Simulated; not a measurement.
Start of a relaxation of GaP0.5As0.5 (wurtzite type, (0001) cell of 16 atoms) strained to GaP (held in plane at the lattice of GaP; the alloy is one fixed pattern in a 16-atom cell, repeated, and so ordered):

```
CELL_PARAMETERS angstrom
      7.76319     0.00000     0.00000
     -3.88160     6.72312     0.00000
      0.00000     0.00000     6.63392
ATOMIC_POSITIONS crystal
  Ga 0.16667 0.33333 0.00000
  Ga 0.16667 0.83333 0.00000
  Ga 0.66667 0.33333 0.00000
  Ga 0.66667 0.83333 0.00000
  P  0.16667 0.33333 0.37600
  P  0.16667 0.83333 0.37600
  As 0.66667 0.33333 0.37600
  As 0.66667 0.83333 0.37600
  Ga 0.33333 0.16667 0.50000
  Ga 0.33333 0.66667 0.50000
  Ga 0.83333 0.16667 0.50000
  Ga 0.83333 0.66667 0.50000
  As 0.33333 0.16667 0.87600
  P  0.33333 0.66667 0.87600
  P  0.83333 0.16667 0.87600
  As 0.83333 0.66667 0.87600
```

Level of theory: PBE (plane waves to 420 eV, PAW). Scalar-relativistic, without spin–orbit coupling. Its k-point mesh 5×5×5, Fermi–Dirac width 0.01 eV.

Held fixed: cell quantities a, b, angles; free forces relaxed under 0.015 eV/Å.

**Question.** What does it relax into, and how much energy is released?

**Answer.** The energy falls by 0.267 eV, and the end has space group Cc, which the start had and the run cannot lower.

```
CELL_PARAMETERS angstrom
      7.76319     0.00000     0.00000
     -3.88160     6.72312     0.00000
      0.00000     0.00000     6.57986
ATOMIC_POSITIONS crystal
  Ga 0.16329 0.33721 0.00993
  Ga 0.17061 0.82968 0.01007
  Ga 0.67023 0.32944 0.99557
  Ga 0.66253 0.83687 0.99602
  P  0.16592 0.33516 0.37546
  P  0.16914 0.83238 0.37362
  As 0.66713 0.33132 0.37065
  As 0.66440 0.83444 0.37268
  Ga 0.32566 0.16313 0.49602
  Ga 0.32609 0.66279 0.50993
  Ga 0.84092 0.17032 0.51007
  Ga 0.84079 0.67056 0.49557
  As 0.32997 0.16556 0.87268
  P  0.33075 0.66484 0.87546
  P  0.83676 0.16762 0.87362
  As 0.83581 0.66868 0.87065
```
